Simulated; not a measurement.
Consider the following.

```
CELL_PARAMETERS angstrom
      4.60410     0.00000     0.00000
      0.00000     4.71731     0.00000
      0.00000     0.00000     3.12851
ATOMIC_POSITIONS crystal
  Zn 0.00000 0.00000 0.00000
  Zn 0.50000 0.50000 0.50000
  F  0.29342 0.31301 0.00000
  F  0.79342 0.18699 0.50000
  F  0.20658 0.81301 0.50000
  F  0.70658 0.68699 0.00000
```

No spin polarisation.

Computed with PBEsol, no spin-orbit coupling. k-mesh 7×7×11 (Γ-centred); smearing 0.05 eV (Fermi–Dirac).

Question: Predict the stress and space group.

Answer: The stress (xx, yy, zz, yz, xz, xy; compression positive) is (2.93, 2.50, 2.23, 0.00, 0.00, 0.00) GPa and the space group comes out as Pnnm (No. 58).

The cells carry an imposed strain or load. Whether these cells are dynamically stable was not tested. The cell was made from ZnF₂ in the rutile structure (space group P4_2/mnm, No. 136) by this change: uniaxial strain ε_xx = −2.40 %.
